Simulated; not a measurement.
Subject: the strain energy of SiO2, cell A over cell B. The value is E(A) − E(B), in meV per atom.

A: SiO2 (P4₁2₁2), 12 atoms in the cell, strained: lattice held at the given values, k-point mesh 6×6×4 on the run's own vectors.
```
O2Si
1.0
    4.99265     0.00000     0.00000
    0.00000     4.99265     0.00000
    0.00000     0.00000     7.28063
Si O
4 8
Direct
  0.70413   0.70413   0.50000
  0.79587   0.20413   0.75000
  0.29587   0.29587   0.00000
  0.20413   0.79587   0.25000
  0.90033   0.75932   0.32593
  0.74068   0.40033   0.57593
  0.09967   0.24068   0.82593
  0.25932   0.59967   0.07593
  0.40033   0.74068   0.42407
  0.24068   0.09967   0.17407
  0.59967   0.25932   0.92407
  0.75932   0.90033   0.67407
```

B: SiO2 (P4₁2₁2), 12 atoms in the cell, strained: lattice held at the given values, k-point mesh 6×6×4 on the run's own vectors.
```
CELL_PARAMETERS angstrom
      4.99265     0.00000     0.00000
      0.00000     4.99265     0.00000
      0.00000     0.00000     6.93393
ATOMIC_POSITIONS crystal
  Si 0.69611 0.69611 0.50000
  Si 0.80389 0.19611 0.75000
  Si 0.30389 0.30389 0.00000
  Si 0.19611 0.80389 0.25000
  O  0.88647 0.76284 0.31595
  O  0.73716 0.38647 0.56595
  O  0.11353 0.23716 0.81595
  O  0.26284 0.61353 0.06595
  O  0.38647 0.73716 0.43405
  O  0.23716 0.11353 0.18405
  O  0.61353 0.26284 0.93405
  O  0.76284 0.88647 0.68405
```

All numbers come from an electronic-structure code, plane waves with PAW, the program's default PAW set, cutoff 420 eV, 500 eV for r2SCAN. The structures are at rest with PBE, within the held lattices; other levels are single points on them. HSE06 runs on coarser k-point meshes, mended by the PBE difference between the two meshes. Neutral cells; Fermi-Dirac smearing of at most 0.05 eV in the solids, energies taken to zero width. The lattices are those relaxed with PBE or held as stated, so at other levels the solids can be strained, which adds to the spread. A dispersion term (D3(BJ), or D4 for r2SCAN) was computed beside these levels and is taken off wherever the name lacks it. Static lattices, no vibrational contributions. No structure search was made; lower ones may exist.

Problem. What is the computed value (HSE06)?

Solution. 2 meV/atom for A less B, too close to call.

Problem. List the value at the remaining levels and say how far they part.

Solution. 
```csv
Level,value (meV/atom),less HSE06
PBE,1,-1
r2SCAN,6,4
```

The levels span 5 meV/atom, from PBE (1) to r2SCAN (6).
